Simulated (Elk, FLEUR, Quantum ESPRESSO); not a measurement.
Code comparison for GdOF (P4/nmm, 6 atoms in the cell)

Self-consistent single point.

```
GdOF
1.0
    3.93562     0.00000     0.00000
    0.00000     3.93562     0.00000
    0.00000     0.00000     5.66801
Gd O F
2 2 2
Direct
  0.00000   0.50000   0.19932
  0.50000   0.00000   0.80068
  0.00000   0.00000   0.00000
  0.50000   0.50000   0.00000
  0.00000   0.50000   0.60131
  0.50000   0.00000   0.39869
```
Moments meant for the start (each program seeds them in its own way; μB, in the order of the atoms Gd Gd O O F F): 7.0 7.0 0.0 0.0 0.0 0.0.

All programs got the same cell, k-point mesh and kind of occupations, and the same starting moments (in Elk's words: spinpol = true; swidth = 0.000367493 Ha); potentials, basis and cutoffs are each program's usual ones.

```
code                                                                                        model  largest force (eV/Å)  gap on the mesh (eV)  size of the net moment (μB/atom)           cutoff
----------------  -------------------------------------------------------------------------------  --------------------  --------------------  --------------------------------  ---------------
Elk               PBEsol, all-electron FP-LAPW, Elk's shipped species files, default APW+lo basis                     –                 3.005                              2.33         rgkmax 7
Quantum ESPRESSO                             PBEsol, SSSP 1.1.2 efficiency (PBE) pseudopotentials                 0.034                     –                              2.00            55 Ry
FLEUR                             PBEsol, all-electron FLAPW (FLEUR), scalar-relativistic valence                 0.167                 3.224                              2.33  Kmax 4.2 1/bohr
```

Size of the force on each atom (eV/Å):

| code | Gd1 | Gd2 | O3 | O4 | F5 | F6 |
|---|---|---|---|---|---|---|
| Quantum ESPRESSO | 0.021 | 0.021 | 0.000 | 0.000 | 0.034 | 0.034 |
| FLEUR | 0.167 | 0.167 | 0.000 | 0.000 | 0.161 | 0.161 |

A dash marks a value that a program does not give, or that is left out as unsure.

Quantum ESPRESSO's lower moment is an artefact of too few bands. Its run had 37 bands per spin, but 62 valence electrons with a cell moment of 14 μB (two Gd³⁺ ions with half-filled 4f shells) need more than 37 filled spin-up bands. The surplus electron was forced into the spin-down channel, which left 12 μB. Its forces belong to that wrong state and can't be set against FLEUR's.

No gap is tabulated for Quantum ESPRESSO: it is not read from that output, or partly filled or unconverged empty levels leave it unsure.

Gaps are read on the mesh.

Elk and FLEUR agree on the net moment, and their gaps on the mesh agree within 0.219 eV.

The starting cell comes from a database of computed structures (which also holds hypothetical and non-ambient phases and stackings), without a prior relaxation at this level. On Elk's run: Spin-orbit coupling is off. The magnetic order is the one reached from the typed start; others were not searched systematically. With U or open f shells several self-consistent states can exist. The f electrons are in the valence without U or exact exchange, which can misplace them near the Fermi level. Spin-orbit terms, which matter for f shells, are left out. Values depend on the basis (sphere radii, cutoffs, local orbitals), which need not be converged.

Why do the programs differ, and what cannot be compared?

Quantum ESPRESSO's moment and forces are off because its run had too few bands to hold all the spin-up electrons. The difference between the gaps of Elk and FLEUR can come from what each basis and cutoff leave unconverged. The zero of total energies and Fermi levels follows the potentials and each program's conventions, so they are not compared here. Elk and FLEUR treat all electrons, but the usual bases taken here (sphere radii, linearisation, local orbitals, empty states) were not tested for convergence, so the values are no reference for the others. Site moments depend on each program's spheres or projections; the total moment of the cell does not.

Left out of this page: unnamed code (with a known weakness of the program).
